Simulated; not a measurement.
Start of a relaxation of Ga2O3-ML on Ga2O3-ML (Ga2O3-ML a predicted or substrate-bound sheet, here free):

```
CELL_PARAMETERS angstrom
      3.06513     0.00000     0.00000
     -1.53257     2.65448     0.00000
      0.00000     0.00000    30.75200
ATOMIC_POSITIONS crystal
  O  0.33333 0.66667 0.29266
  Ga 0.66667 0.33333 0.31695
  O  0.66667 0.33333 0.37625
  Ga 0.00000 0.00000 0.41763
  O  0.33333 0.66667 0.44960
  O  0.00000 0.00000 0.55041
  Ga 0.33333 0.66667 0.57469
  O  0.33333 0.66667 0.63399
  Ga 0.66667 0.33333 0.67538
  O  0.00000 0.00000 0.70735
```

Level of theory: PBE+D3(BJ) (plane waves to 420 eV, PAW). No spin–orbit coupling. Its k-point mesh 12×12×1, Fermi–Dirac width 0.01 eV. A dipole correction is on.

Held fixed: the whole cell; free forces relaxed under 0.012 eV/Å.

**Question.** What does it relax into, and how much energy is released?

**Answer.** The energy falls by 0.806 eV, and the end has space group P3m1, which the start had and the run cannot lower; the largest move of an atom within the cell is 0.704 Å (O10).

```
CELL_PARAMETERS angstrom
      3.06513     0.00000     0.00000
     -1.53257     2.65448     0.00000
      0.00000     0.00000    30.75200
ATOMIC_POSITIONS crystal
  O  0.33333 0.66667 0.31186
  Ga 0.66667 0.33333 0.33427
  O  0.66667 0.33333 0.39291
  Ga 0.00000 0.00000 0.43469
  O  0.33333 0.66667 0.45857
  O  0.00000 0.00000 0.53868
  Ga 0.33333 0.66667 0.56011
  O  0.33333 0.66667 0.61877
  Ga 0.66667 0.33333 0.66060
  O  0.00000 0.00000 0.68447
```
